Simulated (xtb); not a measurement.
xtb 6.7.1, GFN2-xTB: Al2(mu-OH)2(OH)4 ([OH][Al]([OH])[OH].[OH][Al]([OH])[OH]), 14 atoms. The geometry is a generated start, not checked to be a minimum at this level.

```json
{
  "run_flags": "--grad",
  "method": "GFN2-xTB",
  "--acc": "1 (default)",
  "--etemp (K)": "300 (default)",
  "basis_functions": "50",
  "valence_electrons": "48"
}
```

```xyz
14

Al     1.3177     0.0939     0.0035
Al    -1.4009    -0.1009     0.0134
O     -0.1245     1.2074    -0.0328
H     -0.1866     2.1575    -0.0211
O      1.9827     0.1239     1.5135
H      2.7280     0.1983     2.0827
O      2.2574     0.1878    -1.3559
H      2.3119     0.1663    -2.2966
O      0.0550    -1.2111    -0.0437
H      0.1246    -2.1604    -0.0190
O     -2.2221    -0.1704     1.4439
H     -2.1783    -0.1718     2.3864
O     -2.3056    -0.1795    -1.3661
H     -2.3592    -0.1409    -2.3083
```

One run each on 1 thread. Values of broydamp tried: 0.02, 0.05, 0.1, 0.2, 0.4 (default), 0.6, 0.8, 1.

Task: Predict the course of the SCC iterations along this series.

Result: Fewest SCC iterations, within one of each other: 0.4 (default) with 12, 0.6 with 11, 0.8 with 12, 1 with 12. The count rises to 22 at 0.02. All converge to one solution.

| broydamp | SCC iterations | end |
|---|---|---|
| 0.02 | 22 | same solution |
| 0.05 | 19 | same solution |
| 0.1 | 17 | same solution |
| 0.2 | 14 | same solution |
| 0.4 (default) | 12 | same solution |
| 0.6 | 11 | same solution |
| 0.8 | 12 | same solution |
| 1 | 12 | same solution |
